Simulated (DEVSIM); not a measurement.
Device: Al/ZrO2/SiO2/n-Si capacitor, at 250 K.

Layer 1 from the left is ZrO2, thickness (nm) 5.20. Layer 2 from the left is SiO2, thickness (nm) 0.840. Layer 3 from the left is Si, thickness (nm) 2400, Nd (cm⁻³) 5.6e16.

Metal gate on the left, work function 4.1 eV. Fixed charge at the semiconductor interface 0 cm⁻² (in units of +e); no interface traps.

This is a model device: material constants are rounded textbook-type values typed into the input, and sizes, dopings and lifetimes were drawn at random. Values at 300 K; Nc and Nv go as T^1.5, mobilities as T to minus their exponent, the gap by Varshni's rule with the affinity fixed.

ZrO2: gap (eV) 5.7, affinity (eV) 2.6, permittivity 25. SiO2: gap (eV) 9, affinity (eV) 0.9, permittivity 3.9. Si: gap (eV) 1.124, affinity (eV) 4.05, permittivity 11.7, Nc (cm⁻³) 2.86e19, Nv (cm⁻³) 3.1e19, Varshni α (eV/K) 0.000473, Varshni β (K) 636.

Simulated with DEVSIM: 1D Poisson equation in equilibrium, Boltzmann statistics, complete ionisation; no quantum confinement or tunnelling. Metal contacts follow the ideal Schottky-Mott rule: no Fermi-level pinning, no interface dipoles.

Question: What does the simulation give for the threshold voltage (band bending 2φF), the minimum of the low-frequency capacitance?

Answer: threshold voltage (band bending 2φF) -1.01 V; minimum of the low-frequency capacitance 0.0766 μF/cm².
